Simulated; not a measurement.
```yaml
crystal:
  lattice:
    - [7.01270, 0.00000, 0.00000]
    - [0.00000, 6.67414, 0.00000]
    - [0.00000, 0.00000, 15.60799]
  atoms:
    - { symbol: Ga, position: [0.99582, 0.00642, 0.00036] }
    - { symbol: P, position: [0.99475, 0.37483, 0.99910] }
    - { symbol: Ga, position: [0.67085, 0.50642, 0.00036] }
    - { symbol: P, position: [0.67192, 0.87483, 0.99910] }
    - { symbol: Ga, position: [0.49897, 0.00501, 0.12063] }
    - { symbol: P, position: [0.49543, 0.37642, 0.12085] }
    - { symbol: Ga, position: [0.16770, 0.50501, 0.12063] }
    - { symbol: P, position: [0.17124, 0.87642, 0.12085] }
    - { symbol: Ga, position: [0.00000, 0.00448, 0.24300] }
    - { symbol: P, position: [0.99555, 0.37656, 0.24300] }
    - { symbol: Ga, position: [0.66666, 0.50448, 0.24300] }
    - { symbol: P, position: [0.67112, 0.87656, 0.24300] }
    - { symbol: Ga, position: [0.49897, 0.00501, 0.36536] }
    - { symbol: P, position: [0.49543, 0.37642, 0.36514] }
    - { symbol: Ga, position: [0.16770, 0.50501, 0.36536] }
    - { symbol: P, position: [0.17124, 0.87642, 0.36514] }
    - { symbol: Ga, position: [0.99582, 0.00642, 0.48564] }
    - { symbol: P, position: [0.99475, 0.37483, 0.48689] }
    - { symbol: Ga, position: [0.67085, 0.50642, 0.48564] }
    - { symbol: P, position: [0.67192, 0.87483, 0.48689] }
    - { symbol: Ga, position: [0.50627, 0.99525, 0.61151] }
    - { symbol: As, position: [0.49792, 0.37218, 0.61259] }
    - { symbol: Ga, position: [0.16039, 0.49525, 0.61151] }
    - { symbol: As, position: [0.16875, 0.87218, 0.61259] }
    - { symbol: Ga, position: [0.00406, 0.99579, 0.74300] }
    - { symbol: As, position: [0.99771, 0.37093, 0.74300] }
    - { symbol: Ga, position: [0.66261, 0.49579, 0.74300] }
    - { symbol: As, position: [0.66896, 0.87093, 0.74300] }
    - { symbol: Ga, position: [0.50627, 0.99525, 0.87449] }
    - { symbol: As, position: [0.49792, 0.37218, 0.87340] }
    - { symbol: Ga, position: [0.16039, 0.49525, 0.87449] }
    - { symbol: As, position: [0.16875, 0.87218, 0.87340] }
```

The numbers are results of PBE (plane waves to 420 eV, PAW), not measurements. Scalar-relativistic, without spin–orbit coupling; PBE gaps are too small against experiment. Its k-point mesh 5×5×2, Fermi–Dirac width 0.01 eV.

Problem. This cell holds two materials in layers. Name them, and give its gap.

Solution. A (11-20) superlattice of 5 layers of GaP and 3 of GaAs (both in the wurtzite type), in-plane lattice that of GaAs; the cell holds Ga16P10As6 (GaP and GaAs held in this type, which need not be the stable form).
| Item | Result |
|---|---|
| strain of bulk GaP held on this lattice, in plane and along the normal | +4.32 and +4.35 %, then -1.72 % |
| PBE gap of the superlattice over the mesh and listed points off it | 0.51 eV |
